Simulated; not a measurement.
Several settings converged on Tl (P-3m1, 2 atoms in the cell)

```
CELL_PARAMETERS angstrom
      1.72481    -2.98746     0.00000
      1.72481     2.98746     0.00000
      0.00000     0.00000     5.50344
ATOMIC_POSITIONS crystal
  Tl 0.33333 0.66667 0.25909
  Tl 0.66667 0.33333 0.75000
```

Base method: PBE (plane waves, PAW).

Base settings: basis.ecutwfc = 420 eV; kpoints.mp_grid.grid = 11 11 6; hamiltonian.xc = pbe; hamiltonian.pseudopotentials = {kind: paw} (the program's default PAW files); scf.occupations.method = gaussian; scf.occupations.width = 0.1 eV.

The count of work is k-points × plane waves × bands × iterations; it is no time. 

**The width of Fermi-Dirac smearing**

In this ladder: kpoints.mp_grid.grid = 18 18 10; scf.occupations.method = fermi_dirac.

Narrow widths need finer meshes than wide ones, so the last steps can hold mesh noise.

Only quantities that move along the ladder and can be compared are tabulated; pressure and forces are left out, as mesh noise rules them at narrow widths.

| scf.occupations.width | free energy less the last step's (meV/atom) | energy extrapolated to zero width less the last step's (meV/atom) |
|---|---|---|
| 1 eV | -744.95 | -27.54 |
| 0.5 eV | -189.33 | 2.23 |
| 0.3 eV | -64.96 | 2.66 |
| 0.2 eV | -27.00 | 0.78 |
| 0.1 eV | -5.35 | -0.12 |
| 0.05 eV | 0.00 | 0.00 |

Widest scf.occupations.width that holds the free energy within 5 meV/atom: not settled: the last two steps still differ by 5.4 meV/atom, over half the tolerance, so the ladder does not show it.

Widest scf.occupations.width that holds the energy extrapolated to zero width within 0.5 meV/atom of the last step, with all finer ones: 0.1 eV; the step before is off by 0.78 meV/atom.

The extrapolation to zero width removes most of the smearing's effect on the energy.

**The width of Methfessel-Paxton smearing**

In this ladder: kpoints.mp_grid.grid = 18 18 10; scf.occupations.method = methfessel_paxton.

Narrow widths need finer meshes than wide ones, so the last steps can hold mesh noise.

Only quantities that move along the ladder and can be compared are tabulated; pressure and forces are left out, as mesh noise rules them at narrow widths.

```tsv
scf.occupations.width	free energy less the last step's (meV/atom)
1 eV	5.11
0.5 eV	0.58
0.3 eV	-0.23
0.2 eV	-0.10
0.1 eV	0.02
0.05 eV	0.00
```

Widest scf.occupations.width that holds the free energy within 1 meV/atom of the last step, with all finer ones: 0.5 eV; the step before is off by 5.1 meV/atom.

**The mesh under tetrahedron occupations**

In this ladder: scf.occupations.method = tetrahedron; scf.occupations.width = default.

Only quantities that move along the ladder and can be compared are tabulated.

| kpoints.mp_grid.grid | free energy less the last step's (meV/atom) | pressure (GPa) | largest difference of a force vector from the last step's (eV/Å) | count of work / last |
|---|---|---|---|---|
| 5 5 3 | 10.79 | 3.79 | 0.006 | 0.017 |
| 6 6 3 | 9.55 | 3.71 | 0.011 | 0.019 |
| 7 7 4 | 5.84 | 3.57 | 0.061 | 0.037 |
| 9 9 5 | 2.75 | 3.72 | 0.007 | 0.067 |
| 11 11 6 | -1.01 | 3.65 | 0.015 | 0.094 |
| 13 13 7 | 1.23 | 3.65 | 0.001 | 0.14 |
| 17 17 9 | 0.73 | 3.63 | 0.001 | 0.29 |
| 21 21 11 | 0.07 | 3.61 | 0.002 | 0.53 |
| 26 26 14 | 0.00 | 3.60 | 0.000 | 1.0 |

Coarsest kpoints.mp_grid.grid that holds the pressure within 0.1 GPa of the last step, with all finer ones: 11 11 6, at 0.094 of the last step's count of work; the step before is off by 0.12 GPa.

Coarsest kpoints.mp_grid.grid that holds the free energy within 2 meV/atom of the last step, with all finer ones: 11 11 6, at 0.094 of the last step's count of work; the step before is off by 2.8 meV/atom.

Coarsest kpoints.mp_grid.grid that holds the forces within 0.005 eV/Å of the last step, with all finer ones: 13 13 7, at 0.14 of the last step's count of work; the step before is off by 0.015 eV/Å.

On the base run: the starting cell has typed, rounded lattice constants, without a prior relaxation at this level. Its lattice was rescaled by up to half a per cent. One atom was moved a little off its site on purpose. In the base run, with a pressure of about 4 GPa the cell is away from its equilibrium volume at this level. The program's pressure includes its estimate of the finite-basis (Pulay) stress.

Left out of this page: 4 runs of the series outside the window shown, repeating another row's setting, or not comparable.

Keys are those of the program.
